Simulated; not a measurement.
Checking a run of the unnamed code on a (111) slab of CuZn (cut from a parent of space group no. 221; 10 atoms in the cell). The aim is a self-consistent single point with DFT, PBE, plane waves, PAW files.

Cell that was meant: a = 4.2182 Å, b = 4.2182 Å, c = 23.6643 Å, α = 90.00°, β = 90.00°, γ = 60.00°.

Part of the input:

Unnamed-code input:
```yaml
    - { symbol: Cu, position: [0.868876, 0.190562, 0.517991] }
    - { symbol: Cu, position: [0.535542, 0.857229, 0.589965] }
    - { symbol: Cu, position: [0.202209, 0.523896, 0.661938] }
basis:
  ecutwfc: 170.0
kpoints:
  mp_grid: { grid: [7, 7, 1] }
hamiltonian:
```

Output, abridged:

```
   [... lines left out ...]
Bands: 93, of which v1, the nominal top of the filled ones, is band 78 counted from 1 (77 counted from 0)
Symmetry: 6 space group operations
Space group: P3m1 (ITA 156), of the structure as read, at distance tolerance 7.1e-5 Å
k-points: 8 of 49 (time reversal used)
Initial density: superposition of atomic densities (neutral atoms: chi_scale 0, normalization atom)
Initial wavefunctions: pseudopotential atomic-orbital guess
Eigensolver: davidson
Functional: x = pbe(κ = 0.804, μ = 0.2195149727645171), c = pbe(β = 0.06672455060314922)
SCF iter   1: F=—  HF=-49525.284720 eV  |F-HF|=—  |Δ(HF+E_count)|=         —  Δρ=2.82e-1  dr2=1.43e2  ethr=3.10e-3  ⟨swp⟩=13.5  Hψ=4134  notcnv=0
all-band conjugate gradients solve this SCF's bands
preconditioner: auto → LDOS
SCF iter   2: F=—  HF=-49570.185350 eV  |F-HF|=—  |Δ(HF+E_count)|=    4.49e1  Δρ=3.40e-1  dr2=2.27e2  ethr=3.10e-3  ⟨swp⟩=3.6  Hψ=2057  notcnv=0  defer=66
   [... lines left out ...]
SCF iter  11: F=—  HF=-49468.557524 eV  |F-HF|=—  |Δ(HF+E_count)|=   8.69e-7  Δρ=1.64e-5  dr2=6.45e-7  ethr=2.24e-9  ⟨swp⟩=2.6  Hψ=1092  notcnv=0  defer=63
SCF iter  12: F=—  HF=-49468.557524 eV  |F-HF|=—  |Δ(HF+E_count)|=   8.29e-7  Δρ=1.15e-5  dr2=3.01e-7  ethr=4.16e-10  ⟨swp⟩=2.1  Hψ=1330  notcnv=0  defer=63
SCF iter  13: F=-49468.557524 eV  HF=-49468.557524 eV  |F-HF|=1.07e-9  |Δ(HF+E_count)|=   7.09e-8  Δρ=1.90e-6  dr2=1.16e-8  ethr=6.45e-11  ⟨swp⟩=12.4  Hψ=3746  notcnv=0
SCF 1 converged in 13 iterations: F = -49468.557524 eV  dr2 = 1.16e-8
Free energy (F): -49468.557524 eV
Internal energy: -49468.475321 eV  (E = F + TS)
E sigma→0 (E₀):  -49468.516423 eV
Entropy (-TS):   -0.082203 eV (-8.220 meV/atom)
Fermi energy:    1.917442 eV
--- Forces (eV/Å), atoms counted from 1 ---
  atom   1  Zn    -0.00000000     0.00000000    -0.57578994
  atom   2  Zn    -0.00000000    -0.00000000    -0.39614206
  atom   3  Zn     0.00000000    -0.00000000     0.08672633
  atom   4  Zn    -0.00000000    -0.00000000    -0.14689732
  atom   5  Zn     0.00000000    -0.00000000     0.78519177
  atom   6  Cu    -0.00000000     0.00000000    -0.18312000
  atom   7  Cu     0.00000000    -0.00000000     0.11470984
   [... lines left out ...]
  atom  10  Cu    -0.00000000     0.00000000    -0.08423983
--- Stress (GPa, compression-positive) ---
        2.237107      -0.000000      -0.000000
        0.000000       2.237107       0.000000
       -0.000000       0.000000       3.448115
  P = ⅓ Tr σ = 2.6408 GPa (26.408 kbar)
  The stress holds the Pulay correction. Without it, at fixed plane waves, as pw.x and ABINIT print it: P = -458.9137 GPa
```

Question: Can these results be used? Check the input.

Answer: The run is not sound. The fault is a basis or grid far too coarse for these potentials. The error of an incomplete plane-wave basis or grid does not cancel at such settings. To fix it, restore the cutoff that the potentials need and check convergence. The run converged in 13 iterations without an error; against the sound input the free energy goes up by 25.1 eV/atom and the largest force goes from 0.913 to 0.785 eV/Å.

The sound input it was made from differs as follows (other fixes are possible):
```diff
-basis:
-  ecutwfc: 170.0
```

With that input, the run converged in 15 iterations: free energy E − TS (on the zero of these files) -49719.0766 eV; Fermi level (on the code's own zero) 2.33 eV; pressure averaged over the cell with its vacuum -1.35 GPa; largest force (vector length) 0.913 eV/Å (DFT, PBE, plane waves, PAW files).

On the sound input: the starting cell has typed, rounded lattice constants, without a prior relaxation at this level. The slab is cut from that crystal, and its faces are unrelaxed. Its lattice was rescaled in the plane by a random factor within 2.5 % of one. Spin polarisation is off. The two faces of this cut differ, and no dipole correction was used.
